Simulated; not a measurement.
This concerns the energy of the planar defects of cell A: its excess over the perfect crystal divided by two times its cross-section, so a mean of the two. Reaction: 32 Co (hcp) → cell A.

Cell A: a periodic cell of Co (hcp, P6₃/mmc) with two planar defects parallel to (1 0 -1 1), composition Co32, 11.4 Å² in cross-section and 30.6 Å long, its in-plane vectors held at the host's; spin state with PBE: parallel moments, net moment 51.7 μB a cell, k-point mesh 15×8×1.
```
CELL_PARAMETERS angstrom
      2.49334     0.00000     0.00040
      1.24667     4.57811     0.01540
      0.00486     1.93242    30.58088
ATOMIC_POSITIONS crystal
  Co 0.25872 0.47920 0.00180
  Co 0.98933 0.01402 0.00180
  Co 0.88671 0.22532 0.06969
  Co 0.62156 0.75176 0.05995
  Co 0.51421 0.97108 0.13189
  Co 0.24251 0.51196 0.12256
  Co 0.13998 0.72068 0.19464
  Co 0.86879 0.26067 0.18443
  Co 0.76538 0.47098 0.25691
  Co 0.49420 0.01098 0.24670
  Co 0.39166 0.21970 0.31878
  Co 0.11996 0.76058 0.30945
  Co 0.01261 0.97990 0.38139
  Co 0.74747 0.50633 0.37165
  Co 0.64484 0.71764 0.43954
  Co 0.37546 0.25245 0.43954
  Co 0.85613 0.28569 0.93391
  Co 0.59548 0.80353 0.94365
  Co 0.45591 0.08678 0.87171
  Co 0.18847 0.61952 0.88105
  Co 0.05365 0.89218 0.80893
  Co 0.78714 0.42329 0.81921
  Co 0.65165 0.69710 0.74666
  Co 0.38464 0.22931 0.75695
  Co 0.24953 0.50234 0.68439
  Co 0.98252 0.03455 0.69468
  Co 0.84703 0.30837 0.62213
  Co 0.58053 0.83947 0.63241
  Co 0.44570 0.11214 0.56029
  Co 0.17827 0.64488 0.56963
  Co 0.03869 0.92812 0.49769
  Co 0.77805 0.44596 0.50743
```

Reference: Co (hcp, P6₃/mmc), 2 atoms in the cell, the relaxed perfect crystal repeated, atoms not moved again; spin state with PBE: parallel moments, net moment 3.2 μB a cell, k-point mesh 15×8×18 on the run's own vectors.

Plane-wave PAW calculations with the program, its default PAW set, cutoff 420 eV. The structures are at rest with PBE, within the held lattices. Neutral cells; Fermi-Dirac smearing of at most 0.10 eV in the solids, energies taken to zero width. Larger cells are relaxed from a start prepared with the learned potential CHGNet, on a coarser mesh till forces fall under 0.03 eV/Å, which some starts already meet. A dispersion term (D3(BJ), or D4 for r2SCAN) was computed beside these levels and is taken off wherever the name lacks it. No zero-point or thermal terms. No structure search was made; lower ones may exist. No search over spin orders was made beyond those shown. No correction for cell size. The meshes may leave some tens of mJ/m² unsettled. Values are rounded to 10 mJ/m².

Give the value at the level PBE.

300 mJ/m², for 32 Co (hcp) → cell A.
